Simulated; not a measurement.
Consider the following.

```
LiF
1.0
    0.00000     1.98157     2.09783
    1.98157     0.00000     2.09783
    1.98157     1.98157     0.00000
Li F
1 1
Cartesian
  0.00000   0.00000   0.00000
  1.98157   1.98157   2.09783
```

All values below come from PBE, rigid bands (plane waves, PAW, scalar-relativistic). Condition of this run: uniaxial stress along [001] of -3.6 GPa (compression positive) (the target of the relaxation). Cell: cell and atoms relaxed with PBEsol, then loaded as said.

What conductivity effective mass do dilute electrons have at 300 K?

0.90 (x), 0.90 (y), 0.87 (z) mₑ.

What conductivity effective mass do dilute holes have at 300 K?

4.2 (x), 4.2 (y), 3.4 (z) mₑ.

And the band gap?

8.94 eV at this level; semilocal functionals usually fall short of the measured gap.

Rigid bands, one relaxation time for all states, no polarons. Spin-orbit coupling is left out. Geometry: cell and atoms relaxed with PBEsol.
